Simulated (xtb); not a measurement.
xtb 6.7.1, GFN2-xTB: CC1(C)c2ccccc2-c2ccc(-c3sc(-c4c5ccccc5cc5ccccc45)c4c3OCCO4)cc21, 64 atoms. The geometry is a generated start, not checked to be a minimum at this level.

```text
64

C     -4.956900    -2.026200     0.406000
C     -4.981200    -0.642600    -0.253300
C     -5.193700    -0.757900    -1.767000
C     -6.048100     0.250800     0.384600
C     -7.423200     0.065700     0.427100
C     -8.200100     1.028500     1.074100
C     -7.603200     2.153600     1.665400
... (54 lines of coordinates left out) ...
H      2.558300    -1.043400    -4.407800
H      2.043200     0.579400    -3.906000
H     -2.169800    -1.087200    -0.818700
```

The program reports basis functions: 184, valence electrons: 184.

Machine: one whole node, AMD EPYC (Zen 5), 96 cores on 1 socket, no SMT, 12 L3 cache groups; 94 cores' worth of CPU time may be used.

Times are wall-clock medians of two to five runs, from launch to exit, with nothing else on the machine. Processes are pinned to neighbouring cores unless said otherwise. Build: conda-forge: gfortran, OpenMP (GNU), OpenBLAS with its own threads. Other compilers and libraries give other times. Scratch files lie in a memory file system. This build's BLAS runs threads of its own beside OpenMP's, on the same cores; «BLAS threads» counts them.

Started as
```bash
OMP_NUM_THREADS=16 OPENBLAS_NUM_THREADS=1 xtb in.xyz --gfn 2 --ohess -P 16 --norestart
```
(16 threads, 1 BLAS thread) it takes 3.6 s and 12 SCC iterations of the first single point.

### Question
Estimate the wall time with 16 threads, 16 BLAS threads.

### Answer
About 41 s (2 runs within 2 %): 11× as long. The largest move is in Hessian by displaced gradients: 1.8 s to 21 s. The slower run has 16 BLAS threads beside the program's own on the same cores, and burns 12 times the CPU time. Change in the result: energy under 0.001 meV/atom, frequencies (largest shift) equal as printed.
